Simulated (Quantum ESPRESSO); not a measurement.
Quantum ESPRESSO run on BeO (P6_3mc, 8 atoms in the cell): self-consistent single point.

Computed with LDA (PZ), GBRV 1.5 ultrasoft (LDA) pseudopotentials (plane waves; Quantum ESPRESSO).

```
CELL_PARAMETERS angstrom
      2.68227     0.00000     0.00000
     -1.34113     2.32291     0.00000
      0.00000     0.00000     8.78105
ATOMIC_POSITIONS crystal
  Be 0.00000 0.00000 0.00000
  Be 0.00000 0.00000 0.50000
  Be 0.66667 0.33333 0.75018
  Be 0.33333 0.66667 0.25018
  O  0.00000 0.00000 0.81216
  O  0.00000 0.00000 0.31216
  O  0.66667 0.33333 0.56329
  O  0.33333 0.66667 0.06329
```

Reference input (self-consistent single point, DFT, LDA (PZ), plane waves, GBRV 1.5 ultrasoft (LDA) pseudopotentials): ecutwfc = 40 Ry; ecutrho = 200 Ry; occupations = smearing; smearing = cold; degauss = 0.0147 Ry; potentials = {Be: be_lda_v1.4.uspp.F.UPF, O: o_lda_v1.2.uspp.F.UPF}; K_POINTS = automatic 11 11 3 0 0 0; conv_thr = 1e-10 Ry; mixing_beta = 0.3. This run's input differs from it in these lines:

```diff
@@ -14,4 +14,4 @@
    ntyp = 2
-   ecutwfc = 40
-   ecutrho = 200
+   ecutwfc = 28
+   ecutrho = 140
    occupations = 'smearing'
```

Log, with long lists cut:

```
     Self-consistent Calculation

     iteration #  1     ecut=    28.00 Ry     beta= 0.30

     total energy              =    -242.01171008 Ry
     estimated scf accuracy    <       1.02477578 Ry

     iteration #  2     ecut=    28.00 Ry     beta= 0.30

     total energy              =    -242.09856324 Ry
     estimated scf accuracy    <       0.10669325 Ry

     iteration #  3     ecut=    28.00 Ry     beta= 0.30

     total energy              =    -242.10370198 Ry
     estimated scf accuracy    <       0.02437832 Ry

   [... 7 blocks of this kind left out ...]

     iteration # 11     ecut=    28.00 Ry     beta= 0.30

     total energy              =    -242.10454703 Ry
     estimated scf accuracy    <          3.8E-09 Ry

     iteration # 12     ecut=    28.00 Ry     beta= 0.30
     End of self-consistent calculation

     the Fermi energy is     9.9633 ev

!    total energy              =    -242.10454704 Ry
     estimated scf accuracy    <          4.8E-11 Ry
     smearing contrib. (-TS)   =       0.00000000 Ry
     internal energy E=F+TS    =    -242.10454704 Ry

     convergence has been achieved in  12 iterations

     Forces acting on atoms (cartesian axes, Ry/au):

     atom    1 type  1   force =     0.00000000    0.00000000    0.00565282
     atom    2 type  1   force =    -0.00000000    0.00000000    0.00565282
     atom    3 type  1   force =     0.00000000   -0.00000000   -0.00188544
     atom    4 type  1   force =     0.00000000    0.00000000   -0.00188544
     atom    5 type  2   force =    -0.00000000    0.00000000    0.00503411
   [... lines left out ...]

     Total force =     0.016632     Total SCF correction =     0.000003

          total   stress  (Ry/bohr**3)                   (kbar)     P=     -396.85
  -0.00266135   0.00000000   0.00000000         -391.50        0.00        0.00
   0.00000000  -0.00266135   0.00000000            0.00     -391.50        0.00
   0.00000000   0.00000000  -0.00277058            0.00        0.00     -407.57

   JOB DONE.
```

The run converged in 12 iterations. Against the reference run the free energy goes up by 227 meV/atom, the pressure goes from -5.76 to -39.69 GPa, the largest force moves little (0.224 to 0.226 eV/Å) and the gap on the mesh moves little (7.627 to 7.622 eV).

The starting cell was generated: these elements placed on a structure prototype, without a prior relaxation; it need not be a known phase or ordering of this composition. Its lattice was rescaled by a random factor within 2.5 % of one. At the lowered cutoff the pressure carries the error of an incomplete plane-wave basis.
